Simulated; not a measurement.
System: PbI2 (R-3m, No. 166). Method: r²SCAN+rVV10 (PAW).

Numerical settings: plane-wave cutoff 560 eV, 10×10×10 k mesh, Fermi–Dirac smearing 0.01 eV, scalar-relativistic PAW data made under PBE.

Computed at the level's own relaxed cell.

Q: Give the computed band gap, direct gap at Γ, lattice parameter a and c axis length.

A: 
- band gap = 2.61 eV (on the SCF k mesh)
- direct gap at Γ = 3.64 eV
- lattice parameter a = 4.561 Å
- c axis length = 21.282 Å

Spin–orbit coupling is not included; with these elements it can move the gap by several tenths of an eV or more.

It cost about 4 core-minutes (a rough figure) of CPU time.

The program is a code for electronic structure.
